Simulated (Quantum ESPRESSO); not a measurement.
**Sensitivity of a calculation on B₂W (P6_3/mmc, 12 atoms in the cell) to its settings**

```xyz
12
Lattice="3.0152 0.0000 0.0000 -1.5076 2.6112 0.0000 0.0000 0.0000 13.9567" Properties=species:S:1:pos:R:3 pbc="T T T"
B      0.0000     1.7408     7.3033
B      1.5076     0.8704     6.6534
B      1.5076     0.8704     0.3249
B      0.0000     1.7408    13.6318
B      0.0000     0.0000     3.4892
B      0.0000     0.0000    10.4675
B      1.5076     0.8704     3.4892
B      0.0000     1.7408    10.4675
W      0.0000     1.7408     1.8923
W      1.5076     0.8704    12.0645
W      1.5076     0.8704     8.8706
W      0.0000     1.7408     5.0861
```

Base run A: LDA (PZ), GBRV 1.5 ultrasoft (LDA) pseudopotentials (Quantum ESPRESSO), self-consistent single point.

Its settings: ecutwfc = 40 Ry; ecutrho = 320 Ry; occupations = smearing; smearing = marzari-vanderbilt; degauss = 0.0073499 Ry; potentials = {B: b_lda_v1.4.uspp.F.UPF, W: w_lda_v1.2.uspp.F.UPF}; K_POINTS = automatic 7 7 2 1 1 1; conv_thr = 1e-10 Ry.

The starting cell comes from a database of computed structures (which also holds hypothetical and non-ambient phases and stackings), without a prior relaxation at this level. Spin polarisation is off. In the base run, with a pressure of about -11 GPa the cell is away from its equilibrium volume at this level.

ΔF is the free energy per atom less that of run A. A dash stands where there is no value to compare (another energy zero or no entropy term, no result, no spin, no clean gap, or a mesh too coarse for one). Total energies depend on the potentials, the functional and any Hubbard or dispersion term, so they are compared only between runs that share all of them.

Run A gave: pressure (GPa) -10.72; largest force (eV/Å) 0.032; k-points 16.

Runs:
- B: nbnd: default → 41
- C: smearing: marzari-vanderbilt → methfessel-paxton; degauss: 0.0073499 Ry → 0.0036749 Ry
- D: degauss: 0.0073499 Ry → 0.002205 Ry; K_POINTS: automatic 7 7 2 1 1 1 → automatic 12 12 3 1 1 1
- E: K_POINTS: automatic 7 7 2 1 1 1 → automatic 12 12 3 1 1 1
- F: ecutwfc: 40 Ry → 36 Ry; ecutrho: 320 Ry → 288 Ry
- G: mixing_ndim: default → 6
- H: startingwfc: default → random
- I: ecutwfc: 40 Ry → 50 Ry; ecutrho: 320 Ry → 400 Ry; pseudopotentials: {B: b_lda_v1.4.uspp.F.UPF, W: w_lda_v1.2.uspp.F.UPF} → {B: B_pbe_v1.01.uspp.F.UPF, W: W_pbe_v1.2.uspp.F.UPF}; input_dft: default → vdw-df2 [vdW-DF2]
- J: diagonalization: default → cg

Q: What does run C change against A?

A: The free energy is nearly the same (within 1 meV/atom), the pressure hardly changes (-10.72 to -10.70 GPa) and the largest force goes from 0.032 to 0.026 eV/Å.

Q: What does run B change against A?

A: The free energy rises by 10.1 meV/atom, the pressure goes from -10.72 to -10.54 GPa and the largest force goes from 0.032 to 0.063 eV/Å. This is an artefact of too few bands: in this metal, 41 bands leave out states that should be partly filled at some k-points.

Q: What does run E change against A?

A: The free energy rises by 4.5 meV/atom, the pressure hardly changes (-10.72 to -10.66 GPa) and the largest force goes from 0.032 to 0.021 eV/Å.

```json
[
 {"run": "A", "ΔF (meV/atom)": "0.00", "pressure (GPa)": "-10.72", "largest force (eV/Å)": "0.032", "k-points": "16"},
 {"run": "B", "ΔF (meV/atom)": "10.1", "pressure (GPa)": "-10.54", "largest force (eV/Å)": "0.063", "k-points": "16"},
 {"run": "C", "ΔF (meV/atom)": "-0.21", "pressure (GPa)": "-10.70", "largest force (eV/Å)": "0.026", "k-points": "16"},
 {"run": "D", "ΔF (meV/atom)": "4.4", "pressure (GPa)": "-10.65", "largest force (eV/Å)": "0.045", "k-points": "84"},
 {"run": "E", "ΔF (meV/atom)": "4.5", "pressure (GPa)": "-10.66", "largest force (eV/Å)": "0.021", "k-points": "84"},
 {"run": "F", "ΔF (meV/atom)": "21.3", "pressure (GPa)": "-10.92", "largest force (eV/Å)": "0.034", "k-points": "16"},
 {"run": "G", "ΔF (meV/atom)": "0.00", "pressure (GPa)": "-10.72", "largest force (eV/Å)": "0.031", "k-points": "16"},
 {"run": "H", "ΔF (meV/atom)": "0.00", "pressure (GPa)": "-10.72", "largest force (eV/Å)": "0.031", "k-points": "16"},
 {"run": "I", "ΔF (meV/atom)": "–", "pressure (GPa)": "15.51", "largest force (eV/Å)": "0.378", "k-points": "16"},
 {"run": "J", "ΔF (meV/atom)": "0.00", "pressure (GPa)": "-10.72", "largest force (eV/Å)": "0.032", "k-points": "16"}
]
```
